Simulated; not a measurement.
Structures of equal composition on the (100) surface of silicon: 1 pair of surface atoms bonded, C on one of 2 surface atoms, Cl on every dangling bond; 1 pair of surface atoms bonded, C on one of 2 atoms under the surface, Cl on every dangling bond. The slabs share one bottom face, and each structure is named by its start. These are constructed structures in small cells; real faces may alloy, dewet or reconstruct in larger ones, and not all known structures of the face are among them. Slabs of about 16 Å, Fermi-Dirac smearing of 0.025 eV. Bottom of the slabs: built like the top, H on every dangling bond, free. Relaxed from the named starts with such symmetry as they have, on meshes of like density; energies extrapolated to zero smearing; spin only where a row says so; no spin-orbit coupling, no U. Brackets mark spin-polarised runs, whose order is one that fits the cell. Where a second, spin-polarised start was run, the lower counts.

The numbers are results of PBE (plane waves to 420 eV, PAW), not measurements.

### Question
Rank these by energy per 1x1 cell (lowest first), as PBE gives it.

### Answer
1 pair of surface atoms bonded, C on one of 2 atoms under the surface, Cl on every dangling bond (0.000 eV (like top atoms buckled by 0.8 Å)), 1 pair of surface atoms bonded, C on one of 2 surface atoms, Cl on every dangling bond (0.630 eV)
